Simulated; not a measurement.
Levels about the gap of amorphous Si24O51La2 (77 atoms in a cell of 1170 Å³, 2.51 g/cm³; zone centre alone, so wide bands show as single levels with stretches between that a denser mesh fills), at the geometry that PBE relaxed, where it gives 0.5 GPa on a denser mesh. Exact exchange is cut at the faces of this small cell, which leaves a finite-size error. The participation number counts the atoms over which a state spreads; weights are charges in smoothed Voronoi cells. The levels come from a single point, so bond lengths are those of that geometry. Method of the levels: HSE06, scalar-relativistic without spin-orbit coupling. Sampling: the zone centre alone; Fermi-Dirac width 0.02 eV; no spin polarisation. The highest filled levels sit on a few O atoms, while the lowest empty level is spread over much of the cell.

The cell was made by melting and quenching with the CHGNet potential and then relaxed with DFT. O atoms were pushed apart under 1.9 Å during the dynamics, to hinder bonds among them. The hot cell started wider than the set density and was brought back towards it in steps. It is the lowest in DFT energy of 2 quenches. It is a model cell: composition and starting density were chosen by hand, and all elements were melted together. No dispersion term was used. Its density started from a set value of 2.51 and ended at 2.51 g/cm³. Cooling (nominally 400 K/ps over its main leg) ran many orders faster than in experiment, which tends to leave more defects and strain. Values belong to this one cell and scatter from quench to quench. The volume was held where the preparation left it and the shape relaxed, at a PBE pressure of 0.5 GPa. Stress components on the final sampling reach 0.5 GPa.

```json
[
 {"E - E(highest filled), eV": "-0.44", "filling": "filled", "participation number": "12.1", "largest on": "O, 2 neighbours", "weight O": "0.95", "weight La": "0.02", "weight Si": "0.03"},
 {"E - E(highest filled), eV": "-0.37", "filling": "filled", "participation number": "5.5", "largest on": "O, 2 neighbours", "weight O": "0.95", "weight La": "0.02", "weight Si": "0.03"},
 {"E - E(highest filled), eV": "-0.29", "filling": "filled", "participation number": "5.9", "largest on": "O, 2 neighbours", "weight O": "0.94", "weight La": "0.02", "weight Si": "0.04"},
 {"E - E(highest filled), eV": "-0.25", "filling": "filled", "participation number": "4.3", "largest on": "O, 2 neighbours", "weight O": "0.95", "weight La": "0.01", "weight Si": "0.04"},
 {"E - E(highest filled), eV": "-0.13", "filling": "filled", "participation number": "8.4", "largest on": "O, 2 neighbours", "weight O": "0.95", "weight La": "0.01", "weight Si": "0.03"},
 {"E - E(highest filled), eV": "-0.07", "filling": "filled", "participation number": "4.2", "largest on": "O, 2 neighbours", "weight O": "0.94", "weight La": "0.02", "weight Si": "0.03"},
 {"E - E(highest filled), eV": "0.00", "filling": "filled", "participation number": "4.6", "largest on": "O, 2 neighbours", "weight O": "0.95", "weight La": "0.02", "weight Si": "0.03"},
 {"E - E(highest filled), eV": "6.42", "filling": "empty", "participation number": "42.2", "largest on": "La, 4 neighbours", "weight O": "0.70", "weight La": "0.13", "weight Si": "0.17"},
 {"E - E(highest filled), eV": "7.17", "filling": "empty", "participation number": "4.3", "largest on": "La, 6 neighbours", "weight O": "0.34", "weight La": "0.61", "weight Si": "0.04"},
 {"E - E(highest filled), eV": "7.33", "filling": "empty", "participation number": "2.4", "largest on": "La, 6 neighbours", "weight O": "0.30", "weight La": "0.67", "weight Si": "0.03"},
 {"E - E(highest filled), eV": "7.40", "filling": "empty", "participation number": "4.0", "largest on": "La, 6 neighbours", "weight O": "0.33", "weight La": "0.63", "weight Si": "0.04"},
 {"E - E(highest filled), eV": "7.69", "filling": "empty", "participation number": "2.3", "largest on": "La, 6 neighbours", "weight O": "0.24", "weight La": "0.71", "weight Si": "0.05"},
 {"E - E(highest filled), eV": "7.72", "filling": "empty", "participation number": "5.6", "largest on": "La, 4 neighbours", "weight O": "0.35", "weight La": "0.58", "weight Si": "0.06"},
 {"E - E(highest filled), eV": "7.84", "filling": "empty", "participation number": "2.9", "largest on": "La, 6 neighbours", "weight O": "0.24", "weight La": "0.72", "weight Si": "0.05"}
]
```

Most localised among these is the empty level at +7.69 eV, on a La atom, which has 6 neighbours (O 2.15 Å, O 2.19 Å, O 2.57 Å, O 2.62 Å, O 2.84 Å, O 2.99 Å).
